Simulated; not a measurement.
Base system: Pt in the fcc (Cu type) structure (space group Fm-3m, No. 225; a = 3.972 Å; relaxed with 0.1 eV smearing). Axes: x, y, z lie along the cube axes.

Calculations: PBE (PAW, spin-orbit coupling left out).

Perturbation: a pure shear with ε_xy = ε_yx = 0.0114, atoms relaxed at fixed cell.

### Question
Predict the stress tensor and what it implies for the stiffness.

### Answer
Stress of the strained cell less that of the base (GPa, compression positive):
```
    0.3    -1.7     0.0
   -1.7     0.3     0.0
    0.0     0.0    -0.1
```

Then −Δσ/γ with γ = 2ε = 0.0228 gives relaxed-ion elastic constants: C66 ≈ 73 GPa.

No phonon test of stability was made. All final runs are without spin polarisation.
